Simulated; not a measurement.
**Ta2N: response to strain**

Base system: Ta2N in the anti-CdI2 type structure (space group P-3m1, No. 164; relaxed with 0.1 eV smearing).

```yaml
crystal:
  lattice:
    - [3.06549, 0.00000, 0.00000]
    - [-1.53275, 2.65479, 0.00000]
    - [0.00000, 0.00000, 4.88883]
  atoms:
    - { symbol: N, position: [0.00000, 0.00000, 0.00000] }
    - { symbol: Ta, position: [0.33333, 0.66667, 0.25726] }
    - { symbol: Ta, position: [0.66667, 0.33333, 0.74274] }
```

Cartesian axes are those of the cell as printed.

Strains are applied to the cell and any free atomic positions relax; under biaxial strain the out-of-plane vector relaxes too; under stress the whole cell relaxes.

All numbers come from r2SCAN+rVV10/PAW, spin-orbit coupling left out.

Notes on the quantities. pressure: mean of the normal stresses, compression positive; energy relative to the base: free energy F.

```tsv
variant	volume per atom	pressure	energy relative to the base	space group
base	13.26 Å³	0.0 GPa	0 meV/atom	P-3m1 (No. 164)
biaxial strain −4.42 %, plane normal [001], relaxed out of plane	12.74 Å³	13.1 GPa	–	P-3m1 (No. 164)
isotropic strain +4.00 %	14.92 Å³	-26.9 GPa	+155 meV/atom	P-3m1 (No. 164)
uniaxial strain ε_yy = +0.59 %	13.34 Å³	-1.7 GPa	+0.7 meV/atom	C2/m (No. 12)
uniaxial strain ε_zz = +0.19 %	13.29 Å³	-0.6 GPa	+0.1 meV/atom	P-3m1 (No. 164)
uniaxial strain ε_zz = +5.38 %	13.98 Å³	-14.1 GPa	+47 meV/atom	P-3m1 (No. 164)
uniaxial stress, 0.5 GPa compression along x	13.25 Å³	–	0.0 meV/atom	C2/m (No. 12)
tensor shear ε_yz = +0.15 %	13.26 Å³	0.0 GPa	0.0 meV/atom	C2/m (No. 12)
tensor shear ε_xy = +1.64 %	13.26 Å³	(withheld)	(withheld)	P-1 (No. 2)
tensor shear ε_xz = −0.42 %	13.26 Å³	0.0 GPa	+0.4 meV/atom	P-1 (No. 2)
```

Problem. What belongs in the blanks?

Solution. 
- tensor shear ε_xy = +1.64 %, pressure: 0.2 GPa
- tensor shear ε_xy = +1.64 %, energy relative to the base: +6.8 meV/atom

Beyond what the load breaks, stability against distortions was not tested. The final runs are not spin-polarised. An odd electron count without spin: Ta2N.
